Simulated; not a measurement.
A self-consistent single point of GaN in the rocksalt structure, its high-pressure phase (Fm-3m, 2 atoms in the cell), with the unnamed code.

Computed with PBEsol, default PAW files made with PBE (plane waves; the unnamed code).

The change in words: lattice scaled by 0.98; kpoints.mp_grid.grid: 10 10 10 → 15 15 15. Reference geometry:
```
GaN
1.0
    0.00000     2.14164     2.14164
    2.14164     0.00000     2.14164
    2.14164     2.14164     0.00000
Ga N
1 1
Cartesian
  0.00000   0.00000   0.00000
  2.14164   2.14164   2.14164
```

Reference input (self-consistent single point, DFT, PBEsol, plane waves, default PAW files made with PBE): basis.ecutwfc = 420 eV; kpoints.mp_grid.grid = 10 10 10; hamiltonian.xc = pbesol; hamiltonian.pseudopotentials = {kind: paw} (the program's default PAW files); scf.occupations.method = fermi_dirac; scf.occupations.width = 0.01 eV. This run's input differs from it in these lines:

Unnamed-code input:
```diff
@@ -3,5 +3,5 @@
   lattice:
-    - [0.000000, 2.141641, 2.141641]
-    - [2.141641, 0.000000, 2.141641]
-    - [2.141641, 2.141641, 0.000000]
+    - [0.000000, 2.098808, 2.098808]
+    - [2.098808, 0.000000, 2.098808]
+    - [2.098808, 2.098808, 0.000000]
   atoms:
@@ -13,3 +13,3 @@
   mp_grid:
-    grid: [10, 10, 10]
+    grid: [15, 15, 15]
 hamiltonian:
```

Log, with long lists cut:

```
SCF iter   1: F=—  HF=-4121.997628 eV  |F-HF|=—  |Δ(HF+E_count)|=         —  Δρ=1.38e-2  dr2=3.30e-2  ethr=1.77e-3  ⟨swp⟩=4.7  Hψ=8315  notcnv=0
all-band conjugate gradients solve this SCF's bands
preconditioner: auto → none
SCF iter   2: F=—  HF=-4121.988841 eV  |F-HF|=—  |Δ(HF+E_count)|=   8.79e-3  Δρ=5.03e-3  dr2=5.03e-3  ethr=1.83e-4  ⟨swp⟩=2.0  Hψ=3000  notcnv=0
SCF iter   3: F=—  HF=-4121.987507 eV  |F-HF|=—  |Δ(HF+E_count)|=   1.33e-3  Δρ=1.14e-3  dr2=9.56e-5  ethr=2.79e-5  ⟨swp⟩=2.1  Hψ=2460  notcnv=0
SCF iter   4: F=—  HF=-4121.987418 eV  |F-HF|=—  |Δ(HF+E_count)|=   8.84e-5  Δρ=3.66e-4  dr2=8.96e-6  ethr=5.31e-7  ⟨swp⟩=2.0  Hψ=2963  notcnv=0
iter 5 did not close the SCF: its close was put off for the readings that it lacked (scf_convergence_deferred on its scf_iter line)
SCF iter   5: F=-4121.987416 eV  HF=-4121.987416 eV  |F-HF|=1.12e-8  |Δ(HF+E_count)|=   2.56e-6  Δρ=2.84e-5  dr2=8.07e-8  ethr=4.98e-8  ⟨swp⟩=2.0  Hψ=2528  notcnv=0
SCF iter   6: F=-4121.987416 eV  HF=-4121.987416 eV  |F-HF|=3.38e-10  |Δ(HF+E_count)|=   1.69e-8  Δρ=3.97e-6  dr2=9.93e-10  ethr=4.48e-10  ⟨swp⟩=2.7  Hψ=5434  notcnv=0
SCF 1 converged in 6 iterations: F = -4121.987416 eV  dr2 = 9.93e-10
Free energy (F): -4121.987416 eV
Internal energy: -4121.987416 eV  (E = F + TS)
E sigma→0 (E₀):  -4121.987416 eV
Fermi energy:    13.791075 eV
--- Forces (eV/Å), atoms counted from 1 ---
  atom   1  Ga    -0.00000000     0.00000000    -0.00000000
  atom   2  N      0.00000000    -0.00000000     0.00000000
--- Stress (GPa, compression-positive) ---
        3.752166       0.000000       0.000000
        0.000000       3.752166       0.000000
       -0.000000       0.000000       3.752166
  P = ⅓ Tr σ = 3.7522 GPa (37.522 kbar)
  The stress holds the Pulay correction. Without it, at fixed plane waves, as pw.x and ABINIT print it: P = 3.0959 GPa
```

The run converged in 6 iterations. Against the reference run the free energy drops by 11.8 meV/atom, the pressure goes from -9.42 to 3.75 GPa and the gap on the mesh goes from 0.304 to 0.737 eV.

The starting cell comes from a database of computed structures (which also holds hypothetical and non-ambient phases and stackings), without a prior relaxation at this level. Its lattice was rescaled by up to half a per cent. For this run, on top of that: lattice scaled by 0.98. With a pressure of about 4 GPa the cell is away from its equilibrium volume at this level. The unnamed code's pressure includes its estimate of the finite-basis (Pulay) stress. Without the estimate this run gives 3.10 GPa. Another mesh or the band path of this cell gives a smaller gap, so the 0.737 eV is not converged in the mesh: the odd 15 15 15 mesh misses the zone-boundary point X, where rocksalt GaN has its conduction band minimum, while the 10 10 10 mesh holds it. The rise of the gap between the two runs is therefore not the effect of compression alone.
